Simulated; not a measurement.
# Response to strain in MgI2

Base system: MgI2 in the CdI2 type structure (space group P-3m1, No. 164; a = 4.124 Å, c = 6.831 Å; layered, stacked along the Cartesian z axis). Axes: x lies along a and z along c of the hexagonal cell.

Strains are applied to the cell and any free atomic positions relax.

Method: PBE-D3(BJ), no spin-orbit coupling.

Notes on the quantities. energy relative to the base: free energy F.

| uniaxial strain ε_zz (%) | energy relative to the base (meV/atom) |
|---|---|
| 0 | 0.0 |
| 0.5 | 0.1 |
| 1 | ? |
| 1.5 | 0.5 |
| 2 | 0.8 |
| 2.5 | 1.3 |
| 3 | 1.8 |

Problem. Fit ΔE = Aε² + Bε³ (ε in %) to the rows shown and predict the withheld row.

Solution. Least squares on the printed values gives A = 0.228 and B = -0.0091 meV/atom (largest residual 0.0 meV/atom); this predicts 0.2 meV/atom, and the run gives 0.2 meV/atom, in agreement.

No phonon test of stability was made.
